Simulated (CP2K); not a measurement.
CP2K 2026.2, DFT, PBE, Gaussian and plane waves, DZVP-MOLOPT bases, GTH-PBE potentials: a series of growing systems, each on 24 ranks. The basis is held over the series, while the k mesh thins as the cell grows: 10×10×10 for 8 atoms, 6×10×10 for 12, 6×6×10 for 18 and 6×6×6 from 27 atoms on. Neither is claimed converged.

```
Property                                                                             Value
--------------------------------  --------------------------------------------------------
SCF method                        diagonalisation with mixing (no OT or OUTER_SCF section)
task                                                                                   scf
basis                                                             W=DZVP-MOLOPT-SR-GTH-q14
GLOBAL/RUN_TYPE                                                               ENERGY_FORCE
GLOBAL/PRINT_LEVEL                                                                     LOW
QS/METHOD                                                                              GPW
QS/EPS_DEFAULT                                                                       1e-12
MGRID/CUTOFF                                                                        400 Ry
MGRID/REL_CUTOFF                                                                     50 Ry
SCF/SCF_GUESS                                                                       ATOMIC
SCF/EPS_SCF                                                                          1e-06
SCF/MAX_SCF                                                                            150
SCF/DIAGONALIZATION/ALGORITHM                                                     STANDARD
SCF/MIXING/METHOD                                                           BROYDEN_MIXING
SCF/MIXING/ALPHA                                                                      0.15
SCF/MIXING/NBUFFER                                                                       8
SCF/SMEAR/METHOD                                                               FERMI_DIRAC
SCF/SMEAR/ELECTRONIC_TEMPERATURE                                                  [K] 1000
GLOBAL/PREFERRED_DIAG_LIBRARY                                               ELPA (default)
SCF/MIXING/BETA                                                              0.5 (default)
MGRID/NGRIDS                                                                   4 (default)
```

Hardware: Intel Xeon 6 (Granite Rapids), 96 cores on 1 socket, 2 hardware threads a core, 3 L3 cache groups, 3 NUMA nodes.

Wall times, medians of two to five repeats, each run alone on the node (launch to exit). Unless noted, each process is bound to its own block of adjacent cores. The times hold for this build (conda-forge: MPICH, OpenMP, OpenBLAS, FFTW, ScaLAPACK, ELPA, COSMA, DBCSR on BLAS). Scratch files lie in a memory file system.

Measured:

```json
[
 {"system": "bcc W, atoms displaced (W8), 8 atoms", "SCF/ADDED_MOS": "13", "basis functions": "208", "SCF steps": "14", "wall time": "12.5 s", "peak memory": "4.9 GiB"},
 {"system": "bcc W, atoms displaced (W12), 12 atoms", "SCF/ADDED_MOS": "20", "basis functions": "312", "SCF steps": "16", "wall time": "14.8 s", "peak memory": "4.9 GiB"},
 {"system": "bcc W, atoms displaced (W18), 18 atoms", "SCF/ADDED_MOS": "30", "basis functions": "468", "SCF steps": "17", "wall time": "23.6 s", "peak memory": "6.0 GiB"},
 {"system": "bcc W, atoms displaced (W27), 27 atoms", "SCF/ADDED_MOS": "45", "basis functions": "702", "SCF steps": "17", "wall time": "28.1 s", "peak memory": "7.5 GiB"}
]
```

Still to run:

```csv
system,SCF/ADDED_MOS,basis functions
"bcc W, atoms displaced (W36), 36 atoms",60,936
"bcc W, atoms displaced (W48), 48 atoms",80,1248
```

Question: How long do the larger ones take, and how steeply does the time grow?

Answer: The two largest measured give a power of ln(28.1/23.6) / ln(27/18) = 0.43 in the count of atoms; the table sets what it predicts beside the runs.

| system | time by that power | SCF steps | wall time | peak memory |
|---|---|---|---|---|
| bcc W, atoms displaced (W36), 36 atoms | 32 s | 15 | 27.7 s | 7.3 GiB |
| bcc W, atoms displaced (W48), 48 atoms | 36 s | 16 | 38.5 s | 11 GiB |

From the smallest system to the largest the time grows as the power 0.6 of the count of atoms, with the k mesh thinned up to 27 atoms and held from there on, so this isn't the growth at a fixed mesh; from step to step the powers are 0.4, 1.2, 0.4, -0.0, 1.1. The largest part is message passing and waiting (mp_*) (43 %) in the smallest system and integrating the potential on the grids (grid_integrate_task_list) (39 %) in the largest.
